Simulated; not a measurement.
The starting structures come from a database of crystals and need not be the phases stable at ambient conditions.

By PBEsol without spin polarisation, the system below comes out a metal.

Without scattering a metal conducts by its projected Fermi surface.

Consider the following.

```yaml
crystal:
  lattice:
    - [5.22939, 0.00000, 0.00000]
    - [-2.61469, 4.52878, 0.00000]
    - [0.00000, 0.00000, 4.05071]
  atoms:
    - { symbol: Mn, position: [0.69778, 0.84889, 0.25000] }
    - { symbol: Mn, position: [0.30222, 0.15111, 0.75000] }
    - { symbol: Mn, position: [0.84889, 0.69778, 0.75000] }
    - { symbol: Mn, position: [0.15111, 0.30222, 0.25000] }
    - { symbol: Mn, position: [0.15111, 0.84889, 0.25000] }
    - { symbol: Mn, position: [0.84889, 0.15111, 0.75000] }
    - { symbol: Pt, position: [0.33333, 0.66667, 0.75000] }
    - { symbol: Pt, position: [0.66667, 0.33333, 0.25000] }
```

Space group of this cell: P6_3/mmc. The cell is taken as given; by PBEsol its mean pressure is -11.6 GPa.

The current flows along the normal of the first two printed cell vectors, the (001) plane of the conventional cell. The run holds the crystal non-magnetic, though Mn compounds like this one are usually magnetic, and the pressure and conductance are those of that state. No spin-orbit coupling; the value is a mean over 0.1 eV about the Fermi level.

Question: Give the ballistic conductance per area that PBEsol run with an electronic-structure code yields.

Answer: 0.62 × 10¹⁵ S/m² for both spins.
